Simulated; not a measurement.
**Si vacancy + Si vacancy (V_Si+V_Si) (metastable Si (P6_3/mmc) host)**

Method: PBE, PAW (plane waves to 420 eV). A supercell of 96 sites (3×2×2 repeats of a cell of 8 atoms) was used; the energies come from a 2×2×2 shifted sampling of its zone. Sites at the start: the Si site; Si 2.38 Å away, along c. Finite-size correction: monopole term and site-potential alignment. Dielectric constants: PBE linear response of the host. A cell of this size leaves errors of a few tenths of an eV.  Spin–orbit coupling is left out. Each state is the lowest found from its start.

Formation energies E_f are given with the Fermi level at the valence-band maximum. Chemical conditions: host crystal and elements as references (Δμ(Si) = 0.011 eV; only phases computed here count, gases as isolated molecules at 0 K). Reference phases: Si: silicon.

The name describes the start.

Charges with a result: +1, 0, −1, −2. Others weren't obtained, and one of them could lie lower, also by skipping a charge.

| charge | moment (μB) | largest move off a lattice site (Å) | image correction with alignment (eV) | E_f, host crystal and elements as references (eV) | above the lowest spin state (eV) |
|---|---|---|---|---|---|
| +1† | 1.0 | 0.28 | -0.15 | – | 0.00 |
| 0 | not spin-polarised | 0.37 | 0.00 | 5.00 | 0.00 |
| 0 | 0.0 | 0.37 | 0.00 | 5.00 | 0.00 |
| −1 | 1.0 | 0.34 | 0.36 | 5.10 | 0.00 |
| −1 | 1.0 | 0.34 | 0.36 | 5.10 | 0.00 |
| −2 | 0.0 | 0.33 | 0.92 | 5.43 | 0.00 |
| −2 | not spin-polarised | 0.33 | 0.92 | 5.43 | 0.00 |

† Not settled in this cell, so no level is given: charge +1: level within 0.1 eV of a band edge or past it.

Starting moments that weren't kept: charge 0 began with 2 μB and ended with 0.0; charge −1 began with 3 μB and ended with 1.0; charge −2 began with 2 μB and ended with 0.0.

Transition levels above the valence-band maximum: ε(0/−1) = 0.11 eV; ε(−1/−2) = 0.33 eV. On the lower envelope of the bound states, inside the gap: (0/−1) at 0.11 eV; (−1/−2) at 0.33 eV.

Flagged in the runs: a host whose relaxation on this sampling wasn't shown to rest.

All states together cost about 5 core-hours (a rough figure).
